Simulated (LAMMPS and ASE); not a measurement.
Interatomic potentials scored against PBE on 5 thermal frames of Si56Ge8 melt, 64 atoms, from DFT MD at 1650 K and 0 GPa (started from the melt; by its diffusion the run was liquid).

Reference: DFT, PBE, plane waves, the unnamed code's default PAW set, run with the unnamed code at one k-point, whose own sampling error enters the misses (most for metals); rms force 0.85 eV/Å, static pressure -1.1 GPa, which carries the basis error of a finite cutoff. Potentials ran in LAMMPS and ASE. The MPtrj networks were trained on PBE and PBE+U, and their training set holds relaxations of crystals, many of these compositions among them. Potentials trained on another functional, or fitted to measurement, also carry the gap between that and the reference.

- CHGNet 0.3.0: CHGNet 0.3.0, trained on MPtrj (PBE and PBE+U)
- CHGNet r2SCAN: CHGNet transfer-learned on r2SCAN data
- SiCGe.tersoff-Si(D)-Ge: classical MD, LAMMPS pair style tersoff, file SiCGe.tersoff (SiCGe.tersoff-Si(D)-Ge)
- SevenNet-0: SevenNet-0, trained on MPtrj
- SevenNet-l3i5: SevenNet-l3i5, trained on MPtrj

| potential | force RMSE (eV/Å) | RMSE over rms force | force correlation | relative energy RMSE (meV/atom) | static pressure miss (GPa) |
|---|---|---|---|---|---|
| SevenNet-l3i5 | 0.20 | 0.24 | 0.97 | 2.2 | -1.3 |
| SevenNet-0 | 0.22 | 0.26 | 0.97 | 4.1 | -0.8 |
| CHGNet 0.3.0 | 0.24 | 0.29 | 0.96 | 4.7 | -0.6 |
| CHGNet r2SCAN | 0.37 | 0.43 | 0.92 | 5.5 | -3.1 |
| SiCGe.tersoff-Si(D)-Ge | 2.2 | 2.63 | 0.71 | 29 | -7.4 |
